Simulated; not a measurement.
Electronic density of states of amorphous IGZO (In6Ga12Zn6O33), density 5.60 g/cm³, on a 2×2×2 Γ-centred mesh with a Gaussian width of 0.1 eV; energies count from the Fermi level, whose place inside the gap is arbitrary. Cell and mesh are small, so fine structure isn't converged. The small separate peak near 0.5 eV is the bottom of the conduction band at Γ, not a defect level: the band rises steeply away from Γ, and the coarse mesh leaves the false empty stretch above the peak. These are PBE, scalar-relativistic without spin-orbit coupling (plane waves to 420 eV, PAW) values and carry that method's errors. Sampling: a 2×2×2 Γ-centred mesh; Fermi-Dirac width 0.02 eV; no spin polarisation.

Preparation: random packing, a CHGNet melt and quench, and a DFT relaxation. O atoms were pushed apart under 1.9 Å during the dynamics, to hinder bonds among them. The hot cell started wider than the set density and was brought back towards it in steps. It is the lowest in DFT energy of 2 quenches. It is a model cell: composition and starting density were chosen by hand, and all elements were melted together. No dispersion term was used. Its density started from a set value of 5.84 and ended at 5.60 g/cm³. The simulated quench (nominally 170 K/ps over its main leg) is rapid and tends to freeze in more defects than a deposited or slowly cooled glass has. A cell of this size samples the disorder only roughly. Volume and shape were free in the relaxation. On a 2×2×2 Γ-centred mesh force components of up to 0.15 eV/Å stay, since the relaxation ran on the zone centre alone.

```tsv
E - EF (eV)	states/(eV atom)
-12.00	0.00
-11.90	0.00
-11.80	0.00
-11.70	0.00
-11.60	0.00
-11.50	0.00
-11.40	0.00
-11.30	0.00
-11.20	0.00
-11.10	0.00
-11.00	0.00
-10.90	0.00
-10.80	0.00
-10.70	0.00
-10.60	0.00
-10.50	0.00
-10.40	0.00
-10.30	0.00
-10.20	0.00
-10.10	0.00
-10.00	0.00
-9.90	0.00
-9.80	0.00
-9.70	0.00
-9.60	0.00
-9.50	0.00
-9.40	0.00
-9.30	0.00
-9.20	0.00
-9.10	0.00
-9.00	0.00
-8.90	0.00
-8.80	0.00
-8.70	0.00
-8.60	0.00
-8.50	0.00
-8.40	0.00
-8.30	0.00
-8.20	0.00
-8.10	0.00
-8.00	0.00
-7.90	0.00
-7.80	0.00
-7.70	0.00
-7.60	0.00
-7.50	0.00
-7.40	0.00
-7.30	0.02
-7.20	0.14
-7.10	0.23
-7.00	0.28
-6.90	0.36
-6.80	0.35
-6.70	0.34
-6.60	0.31
-6.50	0.37
-6.40	0.41
-6.30	0.38
-6.20	0.38
-6.10	0.48
-6.00	0.59
-5.90	0.69
-5.80	0.71
-5.70	0.71
-5.60	0.77
-5.50	0.89
-5.40	1.09
-5.30	1.15
-5.20	1.17
-5.10	1.18
-5.00	1.12
-4.90	0.91
-4.80	0.75
-4.70	0.62
-4.60	0.60
-4.50	0.62
-4.40	0.59
-4.30	0.57
-4.20	0.56
-4.10	0.58
-4.00	0.60
-3.90	0.64
-3.80	0.64
-3.70	0.56
-3.60	0.58
-3.50	0.62
-3.40	0.64
-3.30	0.65
-3.20	0.63
-3.10	0.65
-3.00	0.72
-2.90	0.70
-2.80	0.66
-2.70	0.78
-2.60	0.77
-2.50	0.71
-2.40	0.72
-2.30	0.67
-2.20	0.66
-2.10	0.76
-2.00	0.82
-1.90	0.87
-1.80	0.86
-1.70	0.88
-1.60	0.90
-1.50	0.84
-1.40	0.89
-1.30	0.95
-1.20	0.87
-1.10	0.76
-1.00	0.76
-0.90	0.76
-0.80	0.61
-0.70	0.58
-0.60	0.46
-0.50	0.16
-0.40	0.01
-0.30	0.00
-0.20	0.00
-0.10	0.00
0.00	0.00
0.10	0.00
0.20	0.00
0.30	0.00
0.40	0.01
0.50	0.02
0.60	0.01
0.70	0.00
0.80	0.00
0.90	0.00
1.00	0.00
1.10	0.00
1.20	0.00
1.30	0.00
1.40	0.00
1.50	0.00
1.60	0.00
1.70	0.04
1.80	0.11
1.90	0.08
2.00	0.03
2.10	0.01
2.20	0.01
2.30	0.05
2.40	0.08
2.50	0.08
2.60	0.09
2.70	0.13
2.80	0.13
2.90	0.05
3.00	0.02
3.10	0.04
3.20	0.07
3.30	0.09
3.40	0.12
3.50	0.16
3.60	0.14
3.70	0.16
3.80	0.19
3.90	0.21
4.00	0.21
4.10	0.25
4.20	0.21
4.30	0.20
4.40	0.28
4.50	0.25
4.60	0.26
4.70	0.27
4.80	0.25
4.90	0.27
5.00	0.28
5.10	0.32
5.20	0.26
5.30	0.20
5.40	0.26
5.50	0.30
5.60	0.31
5.70	0.35
5.80	0.37
5.90	0.34
6.00	0.31
6.10	0.37
6.20	0.38
6.30	0.30
6.40	0.29
6.50	0.31
6.60	0.35
6.70	0.32
6.80	0.25
6.90	0.22
7.00	0.30
7.10	0.36
7.20	0.38
7.30	0.38
7.40	0.33
7.50	0.28
7.60	0.26
7.70	0.29
7.80	0.30
```

The gap on this mesh is 1.07 eV; the broadening fills part of it in the curve.
